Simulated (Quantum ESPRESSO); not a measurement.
Quantum ESPRESSO on Al3O4F2 (P1, 36 atoms in the cell)

A self-consistent loop that failed, and attempts to fix it. Method: DFT, PBEsol, plane waves, GBRV 1.5 ultrasoft (PBESOL) pseudopotentials.

Input as run:

```fortran
&control
  calculation = 'scf',
  outdir = './tmp/',
  pseudo_dir = './',
  tprnfor = .true.,
  tstress = .true.,
/
&system
  ibrav = 0,
  nat = 36,
  ntyp = 3,
  ecutwfc = 40,
  ecutrho = 200,
  occupations = 'smearing',
  smearing = 'marzari-vanderbilt',
  degauss = 0.0073499,
/
&electrons
  conv_thr = 1e-8,
/
ATOMIC_SPECIES
Al    26.9815  al_pbesol_v1.uspp.F.UPF
O     15.9990  o_pbesol_v1.2.uspp.F.UPF
F     18.9984  f_pbesol_v1.4.uspp.F.UPF
ATOMIC_POSITIONS alat
Al    0.370444000    0.546771536    0.495863497
Al    0.631295000    0.407420070    0.053207048
Al    0.132413000    0.399821273    0.224658278
Al    0.865135000    0.548135008    0.304705259
Al    0.872916000    0.870569712    0.309811591
Al    0.136514000    0.056636339    0.220031183
Al    0.634272000    0.070121995    0.043598244
Al    0.357820000    0.872863688    0.496694673
Al    0.072315000    0.700348313    0.062799806
Al    0.936054000    0.230509489    0.475224224
Al    0.426399000    0.237193924    0.333161011
Al    0.567487000    0.715581987    0.212366069
O     0.257083000    0.708855775    0.017459515
O     0.743192000    0.248203301    0.516072740
O     0.248549000    0.245497244    0.284627592
O     0.760259000    0.711514357    0.244973959
O     0.469909000    0.709877430    0.384231283
O     0.528506000    0.241193190    0.148713158
O     0.033176000    0.235695623    0.120425887
O     0.967099000    0.720014223    0.416388819
O     0.496452000    0.085556961    0.437760318
O     0.512903000    0.870646621    0.109924398
O     0.014412000    0.867594948    0.160104124
O     0.989477000    0.075668936    0.375116157
O     0.978368000    0.393708434    0.366745560
O     0.007115000    0.558547154    0.161861682
O     0.510974000    0.561001595    0.107637861
O     0.483803000    0.387494948    0.422461647
F     0.248387000    0.531527417    0.327880314
F     0.738386000    0.418775063    0.209621155
F     0.243598000    0.429693289    0.060066124
F     0.751742000    0.530142106    0.471921983
F     0.760803000    0.896478541    0.467327515
F     0.245948000    0.054476241    0.052614955
F     0.748912000    0.050561479    0.203952683
F     0.257885000    0.902184997    0.327513398
K_POINTS automatic
2 2 4  1 1 1
CELL_PARAMETERS angstrom
   8.990330000     0.000000000     0.000000000
   0.000000000     8.536260000     0.000000000
   0.000000000     0.000000000     4.808590000
```

The program printed (abridged):

```
     Self-consistent Calculation

     iteration #  1     ecut=    40.00 Ry     beta= 0.70

     total energy              =    -983.86815639 Ry
     estimated scf accuracy    <       7.51812796 Ry

     iteration #  2     ecut=    40.00 Ry     beta= 0.70

     total energy              =    -984.27736523 Ry
     estimated scf accuracy    <      20.06740703 Ry

     iteration #  3     ecut=    40.00 Ry     beta= 0.70

     total energy              =    -986.73628411 Ry
     estimated scf accuracy    <       6.20550696 Ry

   [... 95 blocks of this kind left out ...]

     iteration # 99     ecut=    40.00 Ry     beta= 0.70

     total energy              =    -987.59158830 Ry
     estimated scf accuracy    <       0.00000016 Ry

     iteration #100     ecut=    40.00 Ry     beta= 0.70

     total energy              =    -987.59158830 Ry
     estimated scf accuracy    <       0.00000014 Ry
     End of self-consistent calculation

     convergence NOT achieved after 100 iterations: stopping

   JOB DONE.
```

Problem. Which changes of the SCF settings fix it?

Solution. Several could match; the one computed here: Convergence came with: mixing_beta: default → 0.2.

```tsv
change	ending	iterations	energy (eV/atom)	net moment (μB/atom)
mixing_beta: default → 0.2	converged	33	-373.2463	–
startingwfc: default → atomic	time limit	57	–	–
startingwfc: default → random	time limit	57	–	–
```

The starting cell comes from a database of computed structures (which also holds hypothetical and non-ambient phases and stackings), without a prior relaxation at this level. Its atoms were displaced at random from the sites of space group no. 62. The formula has too few electrons to fill the shells of Al³⁺, O²⁻ and F⁻ ions, which leaves holes in the valence band. All runs were without spin polarisation, so a magnetic state of lower energy isn't ruled out. The two runs stopped by the time limit don't show whether their settings would have converged.
